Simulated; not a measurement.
A structure of rock-salt LiF (1 1 1) on rutile SnO2 (1 0 1) (film strained to the substrate, faces as cut) off equilibrium:

```yaml
crystal:
  lattice:
    - [5.81320, -0.00111, -0.00793]
    - [0.00054, 4.82376, 0.20713]
    - [-2.47094, 0.24772, 23.10981]
  atoms:
    - { symbol: Sn, position: [0.11286, 0.08694, 0.09821] }
    - { symbol: Sn, position: [0.61167, 0.58227, 0.09735] }
    - { symbol: O, position: [0.62297, 0.84145, 0.02644] }
    - { symbol: O, position: [0.82824, 0.31086, 0.05598] }
    - { symbol: O, position: [0.12366, 0.88066, 0.02587] }
    - { symbol: O, position: [0.32764, 0.37818, 0.05533] }
    - { symbol: Sn, position: [0.47716, 0.05143, 0.21507] }
    - { symbol: Sn, position: [0.97639, 0.55292, 0.21499] }
    - { symbol: O, position: [0.91766, 0.77329, 0.13613] }
    - { symbol: O, position: [0.17785, 0.26425, 0.17830] }
    - { symbol: O, position: [0.41692, 0.87031, 0.13650] }
    - { symbol: O, position: [0.67692, 0.36018, 0.17788] }
    - { symbol: Sn, position: [0.83578, 0.02218, 0.33202] }
    - { symbol: Sn, position: [0.33585, 0.52050, 0.33201] }
    - { symbol: O, position: [0.27720, 0.74216, 0.25210] }
    - { symbol: O, position: [0.53540, 0.23090, 0.29499] }
    - { symbol: O, position: [0.77769, 0.84337, 0.25208] }
    - { symbol: O, position: [0.03537, 0.33154, 0.29485] }
    - { symbol: Sn, position: [0.19920, 0.98669, 0.44942] }
    - { symbol: Sn, position: [0.69991, 0.49093, 0.44930] }
    - { symbol: O, position: [0.63458, 0.71401, 0.36906] }
    - { symbol: O, position: [0.89581, 0.20358, 0.41037] }
    - { symbol: O, position: [0.13522, 0.80929, 0.36897] }
    - { symbol: O, position: [0.39474, 0.29868, 0.41094] }
    - { symbol: O, position: [0.98196, 0.69821, 0.49096] }
    - { symbol: O, position: [0.18503, 0.19844, 0.52118] }
    - { symbol: O, position: [0.48139, 0.75886, 0.49247] }
    - { symbol: O, position: [0.68837, 0.23848, 0.52082] }
    - { symbol: F, position: [0.70872, 0.84665, 0.61795] }
    - { symbol: F, position: [0.20476, 0.83604, 0.61851] }
    - { symbol: F, position: [0.45980, 0.34934, 0.62230] }
    - { symbol: F, position: [0.95925, 0.35033, 0.62128] }
    - { symbol: F, position: [0.74950, 0.47980, 0.72247] }
    - { symbol: F, position: [0.24974, 0.47870, 0.72282] }
    - { symbol: F, position: [0.49839, 0.97791, 0.72207] }
    - { symbol: F, position: [0.99911, 0.97848, 0.72194] }
    - { symbol: F, position: [0.79337, 0.11368, 0.82467] }
    - { symbol: F, position: [0.29318, 0.11182, 0.82532] }
    - { symbol: F, position: [0.54330, 0.61083, 0.82448] }
    - { symbol: F, position: [0.04428, 0.61195, 0.82414] }
    - { symbol: F, position: [0.83686, 0.74447, 0.92369] }
    - { symbol: F, position: [0.33896, 0.73928, 0.92556] }
    - { symbol: F, position: [0.58594, 0.24432, 0.92955] }
    - { symbol: F, position: [0.08686, 0.25429, 0.92904] }
    - { symbol: Li, position: [0.66602, 0.52793, 0.57320] }
    - { symbol: Li, position: [0.16429, 0.52087, 0.56384] }
    - { symbol: Li, position: [0.45738, 0.04578, 0.56825] }
    - { symbol: Li, position: [0.93967, 0.03822, 0.56654] }
    - { symbol: Li, position: [0.73107, 0.16509, 0.67097] }
    - { symbol: Li, position: [0.22702, 0.16441, 0.66890] }
    - { symbol: Li, position: [0.46783, 0.66288, 0.67202] }
    - { symbol: Li, position: [0.97815, 0.66450, 0.67010] }
    - { symbol: Li, position: [0.77150, 0.79576, 0.77302] }
    - { symbol: Li, position: [0.26957, 0.79623, 0.77340] }
    - { symbol: Li, position: [0.52082, 0.29739, 0.77261] }
    - { symbol: Li, position: [0.02081, 0.29667, 0.77242] }
    - { symbol: Li, position: [0.82335, 0.42982, 0.87447] }
    - { symbol: Li, position: [0.31175, 0.42879, 0.87504] }
    - { symbol: Li, position: [0.56508, 0.93243, 0.87401] }
    - { symbol: Li, position: [0.06736, 0.93013, 0.87703] }
    - { symbol: Li, position: [0.84395, 0.04560, 0.97960] }
    - { symbol: Li, position: [0.36419, 0.05345, 0.98206] }
    - { symbol: Li, position: [0.62126, 0.57507, 0.96788] }
    - { symbol: Li, position: [0.13435, 0.56493, 0.98166] }
```

Method: PBE (plane waves to 420 eV, PAW). Spin–orbit coupling is left out; the runs are not spin-polarised. Its k-point mesh 4×5×1, Fermi–Dirac width 0.05 eV.

Question: What forces act on the atoms (eV/Å, in the order given), and what is the pressure?

Answer: 
```json
[
 {"atom": "Sn1", "Fx": "0.028", "Fy": "0.015", "Fz": "-0.022"},
 {"atom": "Sn2", "Fx": "0.005", "Fy": "-0.011", "Fz": "-0.058"},
 {"atom": "O3", "Fx": "-0.025", "Fy": "-0.017", "Fz": "0.006"},
 {"atom": "O4", "Fx": "0.056", "Fy": "0.010", "Fz": "-0.014"},
 {"atom": "O5", "Fx": "0.004", "Fy": "0.003", "Fz": "-0.012"},
 {"atom": "O6", "Fx": "0.008", "Fy": "-0.012", "Fz": "0.028"},
 {"atom": "Sn7", "Fx": "0.004", "Fy": "-0.004", "Fz": "-0.002"},
 {"atom": "Sn8", "Fx": "-0.001", "Fy": "0.005", "Fz": "-0.002"},
 {"atom": "O9", "Fx": "-0.007", "Fy": "0.005", "Fz": "0.019"},
 {"atom": "O10", "Fx": "0.007", "Fy": "-0.007", "Fz": "0.006"},
 {"atom": "O11", "Fx": "-0.035", "Fy": "0.036", "Fz": "0.021"},
 {"atom": "O12", "Fx": "0.010", "Fy": "0.004", "Fz": "-0.001"},
 {"atom": "Sn13", "Fx": "0.011", "Fy": "-0.006", "Fz": "0.003"},
 {"atom": "Sn14", "Fx": "-0.025", "Fy": "-0.007", "Fz": "0.008"},
 {"atom": "O15", "Fx": "-0.005", "Fy": "-0.011", "Fz": "0.011"},
 {"atom": "O16", "Fx": "0.017", "Fy": "-0.016", "Fz": "-0.003"},
 {"atom": "O17", "Fx": "-0.019", "Fy": "0.002", "Fz": "-0.004"},
 {"atom": "O18", "Fx": "0.003", "Fy": "0.005", "Fz": "0.003"},
 {"atom": "Sn19", "Fx": "-0.034", "Fy": "0.029", "Fz": "-0.020"},
 {"atom": "Sn20", "Fx": "0.000", "Fy": "0.035", "Fz": "-0.011"},
 {"atom": "O21", "Fx": "-0.004", "Fy": "-0.012", "Fz": "0.037"},
 {"atom": "O22", "Fx": "0.020", "Fy": "-0.016", "Fz": "0.013"},
 {"atom": "O23", "Fx": "-0.020", "Fy": "0.012", "Fz": "0.003"},
 {"atom": "O24", "Fx": "0.007", "Fy": "0.009", "Fz": "-0.035"},
 {"atom": "O25", "Fx": "-0.040", "Fy": "0.004", "Fz": "0.001"},
 {"atom": "O26", "Fx": "-0.054", "Fy": "-0.031", "Fz": "-0.047"},
 {"atom": "O27", "Fx": "-0.021", "Fy": "0.020", "Fz": "-0.027"},
 {"atom": "O28", "Fx": "-0.088", "Fy": "-0.044", "Fz": "-0.007"},
 {"atom": "F29", "Fx": "-0.008", "Fy": "-0.045", "Fz": "-0.014"},
 {"atom": "F30", "Fx": "0.048", "Fy": "0.004", "Fz": "-0.027"},
 {"atom": "F31", "Fx": "0.013", "Fy": "0.021", "Fz": "-0.028"},
 {"atom": "F32", "Fx": "-0.032", "Fy": "0.017", "Fz": "-0.004"},
 {"atom": "F33", "Fx": "0.009", "Fy": "0.002", "Fz": "-0.010"},
 {"atom": "F34", "Fx": "-0.015", "Fy": "-0.004", "Fz": "-0.013"},
 {"atom": "F35", "Fx": "0.013", "Fy": "0.013", "Fz": "-0.015"},
 {"atom": "F36", "Fx": "0.001", "Fy": "0.014", "Fz": "-0.027"},
 {"atom": "F37", "Fx": "0.004", "Fy": "0.002", "Fz": "-0.019"},
 {"atom": "F38", "Fx": "0.005", "Fy": "0.009", "Fz": "-0.029"},
 {"atom": "F39", "Fx": "0.004", "Fy": "0.003", "Fz": "-0.033"},
 {"atom": "F40", "Fx": "-0.004", "Fy": "0.001", "Fz": "-0.030"},
 {"atom": "F41", "Fx": "0.008", "Fy": "-0.001", "Fz": "-0.025"},
 {"atom": "F42", "Fx": "0.015", "Fy": "0.016", "Fz": "-0.043"},
 {"atom": "F43", "Fx": "0.013", "Fy": "0.005", "Fz": "-0.033"},
 {"atom": "F44", "Fx": "0.005", "Fy": "0.002", "Fz": "-0.011"},
 {"atom": "Li45", "Fx": "-0.014", "Fy": "0.011", "Fz": "0.161"},
 {"atom": "Li46", "Fx": "0.023", "Fy": "0.010", "Fz": "-0.006"},
 {"atom": "Li47", "Fx": "0.077", "Fy": "0.011", "Fz": "-0.016"},
 {"atom": "Li48", "Fx": "0.056", "Fy": "-0.005", "Fz": "-0.014"},
 {"atom": "Li49", "Fx": "-0.015", "Fy": "-0.017", "Fz": "0.037"},
 {"atom": "Li50", "Fx": "0.015", "Fy": "-0.003", "Fz": "0.042"},
 {"atom": "Li51", "Fx": "0.051", "Fy": "-0.010", "Fz": "-0.024"},
 {"atom": "Li52", "Fx": "0.012", "Fy": "-0.004", "Fz": "0.039"},
 {"atom": "Li53", "Fx": "-0.002", "Fy": "-0.005", "Fz": "0.016"},
 {"atom": "Li54", "Fx": "0.009", "Fy": "-0.005", "Fz": "0.012"},
 {"atom": "Li55", "Fx": "0.000", "Fy": "0.002", "Fz": "0.021"},
 {"atom": "Li56", "Fx": "0.010", "Fy": "0.003", "Fz": "0.021"},
 {"atom": "Li57", "Fx": "-0.004", "Fy": "0.001", "Fz": "0.018"},
 {"atom": "Li58", "Fx": "0.000", "Fy": "-0.003", "Fz": "0.025"},
 {"atom": "Li59", "Fx": "-0.011", "Fy": "-0.004", "Fz": "0.021"},
 {"atom": "Li60", "Fx": "-0.008", "Fy": "-0.022", "Fz": "0.030"},
 {"atom": "Li61", "Fx": "0.003", "Fy": "0.014", "Fz": "0.012"},
 {"atom": "Li62", "Fx": "-0.011", "Fy": "-0.009", "Fz": "-0.002"},
 {"atom": "Li63", "Fx": "-0.036", "Fy": "0.004", "Fz": "0.015"},
 {"atom": "Li64", "Fx": "-0.036", "Fy": "-0.027", "Fz": "0.055"}
]
```

Pressure: 0.37 GPa.
